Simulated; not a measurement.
Several settings converged on TiN (Fm-3m, 2 atoms in the cell)

```
CELL_PARAMETERS angstrom
      0.00000     2.13060     2.13060
      2.13060     0.00000     2.13060
      2.13060     2.13060     0.00000
ATOMIC_POSITIONS crystal
  Ti 0.00000 0.00000 0.00000
  N  0.50000 0.50000 0.50000
```

Base method: PBEsol, default PAW files made with PBE (plane waves).

Base settings: basis.ecutwfc = 420 eV; kpoints.mp_grid.grid = 13 13 13; hamiltonian.xc = pbesol; hamiltonian.pseudopotentials = {kind: paw} (the program's default PAW files); scf.occupations.method = fermi_dirac; scf.occupations.width = 0.1 eV.

**Zone-centre phonons against the cutoff**

In this ladder: phonons.method = dfpt.

The mesh stays at the base's, so the ladder's end is converged at best in this setting alone.

Frequencies are those of the unrelaxed cell, without the LO-TO term of polar crystals.

Only quantities that move along the ladder and can be compared are tabulated.

```csv
basis.ecutwfc,highest zone-centre frequency (cm⁻¹)
210 eV,428.4
250 eV,373.1
295 eV,472.9
355 eV,489.5
420 eV,488.6
505 eV,488.5
630 eV,488.5
```

Coarsest basis.ecutwfc that holds the highest zone-centre frequency within 2 cm⁻¹ of the last step, with all finer ones: 355 eV; the step before is off by 16 cm⁻¹.

**The force threshold of a relaxation**

On TiN (I4mm, 2 atoms in the cell): one atom moved by 0.15 angstrom.

In this ladder: relax = atoms.

The mesh stays at the base's, so the ladder's end is converged at best in this setting alone.

Only quantities that move along the ladder and can be compared are tabulated.

```tsv
relax.f_tol	largest force left (eV/Å)	relaxation steps
0.2 eV/Å	0.0077	4
0.1 eV/Å	0.0075	4
0.05 eV/Å	0.0074	4
0.03 eV/Å	0.0074	4
0.02 eV/Å	0.0073	4
0.01 eV/Å	0.0073	4
0.005 eV/Å	0.0001	5
0.002 eV/Å	0.0001	5
0.001 eV/Å	0.0001	5
```

Coarsest relax.f_tol that holds the largest force left within 0.005 eV/Å of the last step, with all finer ones: 0.005 eV/Å; the step before is off by 0.0072 eV/Å.

On the base run: the starting cell has typed, rounded lattice constants, without a prior relaxation at this level. Its lattice was rescaled by up to half a per cent. Spin polarisation is off, which suits rocksalt TiN, a non-magnetic metal. In the base run, with a pressure of about -11 GPa the cell is away from its equilibrium volume at this level.

Keys are those of the program.
